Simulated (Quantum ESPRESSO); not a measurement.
# Short convergence ladders for Be (P-3m1, 2 atoms in the cell)

```
Be
1.0
    1.13928    -1.97328     0.00000
    1.13928     1.97328     0.00000
    0.00000     0.00000     3.56210
Be
2
Direct
  0.33333   0.66667   0.26404
  0.66667   0.33333   0.75000
```

Base method: PBE, PSlibrary PAW (PBE) pseudopotentials (plane waves; Quantum ESPRESSO 7.5).

Base settings: ecutwfc = 40 Ry; ecutrho = 240 Ry; occupations = smearing; smearing = fermi-dirac; degauss = 0.0073499 Ry; potentials = {Be: Be.pbe-n-kjpaw_psl.1.0.0.UPF}; K_POINTS = automatic 16 16 9 0 0 0; conv_thr = 1e-10 Ry; mixing_beta = 0.4.

The count of work is k-points × plane waves × bands × iterations; it is no time. Core times come from one kind of shared machine, to one figure; runs under 30 s give none.

**The width of Fermi-Dirac smearing**

In this ladder: K_POINTS = automatic 26 26 15 0 0 0.

Narrow widths need finer meshes than wide ones, so the last steps can hold mesh noise.

Only quantities that move along the ladder and can be compared are tabulated; pressure and forces are left out, as mesh noise rules them at narrow widths.

| degauss | free energy less the last step's (meV/atom) | energy extrapolated to zero width less the last step's (meV/atom) |
|---|---|---|
| 0.073499 Ry | -241.92 | 63.31 |
| 0.036749 Ry | -38.64 | 13.11 |
| 0.02205 Ry | -9.63 | 2.68 |
| 0.0147 Ry | -3.06 | 0.75 |
| 0.0073499 Ry | 0.00 | 0.00 |

Widest degauss that holds the free energy within 5 meV/atom: not settled: the last two steps still differ by 3.1 meV/atom, over half the tolerance, so the ladder does not show it.

Widest degauss that holds the energy extrapolated to zero width within 2 meV/atom of the last step, with all finer ones: 0.0147 Ry; the step before is off by 2.7 meV/atom.

**The width of Methfessel-Paxton smearing**

In this ladder: smearing = methfessel-paxton; K_POINTS = automatic 26 26 15 0 0 0.

Narrow widths need finer meshes than wide ones, so the last steps can hold mesh noise.

Only quantities that move along the ladder and can be compared are tabulated; pressure and forces are left out, as mesh noise rules them at narrow widths.

| degauss | free energy less the last step's (meV/atom) | core time / last (rough) |
|---|---|---|
| 0.073499 Ry | 5.47 | 1 |
| 0.036749 Ry | 0.80 | 0.9 |
| 0.02205 Ry | 0.22 | 1 |
| 0.0147 Ry | 0.05 | 0.8 |
| 0.0073499 Ry | -0.01 | 0.9 |
| 0.0036749 Ry | 0.00 | 1 |

Widest degauss that holds the free energy within 5 meV/atom of the last step, with all finer ones: 0.036749 Ry; the step before is off by 5.5 meV/atom.

**The mesh under tetrahedron occupations**

In this ladder: occupations = tetrahedra_opt; smearing = default; degauss = default.

Only quantities that move along the ladder and can be compared are tabulated.

```csv
K_POINTS,free energy less the last step's (meV/atom),pressure (GPa),largest difference of a force vector from the last step's (eV/Å),count of work / last,core time / last (rough)
automatic 7 7 4 0 0 0,62.00,-0.98,0.009,0.0080,–
automatic 8 8 5 0 0 0,10.22,-1.59,0.005,0.011,–
automatic 10 10 6 0 0 0,22.14,-1.39,0.008,0.020,–
automatic 13 13 7 0 0 0,9.49,-1.55,0.004,0.035,–
automatic 16 16 9 0 0 0,3.65,-1.59,0.002,0.073,–
automatic 20 20 11 0 0 0,2.54,-1.59,0.002,0.13,0.2
automatic 25 25 14 0 0 0,0.72,-1.62,0.000,0.29,0.2
automatic 31 31 17 0 0 0,0.38,-1.62,0.000,0.52,0.4
automatic 38 38 22 0 0 0,0.00,-1.62,0.000,1.0,1
```

Coarsest K_POINTS that holds the pressure within 0.5 GPa of the last step, with all finer ones: automatic 8 8 5 0 0 0, at 0.011 of the last step's count of work; the step before is off by 0.64 GPa.

Coarsest K_POINTS that holds the free energy within 2 meV/atom of the last step, with all finer ones: automatic 25 25 14 0 0 0, at 0.29 of the last step's count of work and about 0.2 of the last step's time; the step before is off by 2.5 meV/atom.

On the base run: the starting cell has typed, rounded lattice constants, without a prior relaxation at this level. Its lattice was rescaled by up to half a per cent. One atom was moved a little off its site on purpose.

Left out of this page: 4 runs of the series outside the window shown, repeating another row's setting, or not comparable.
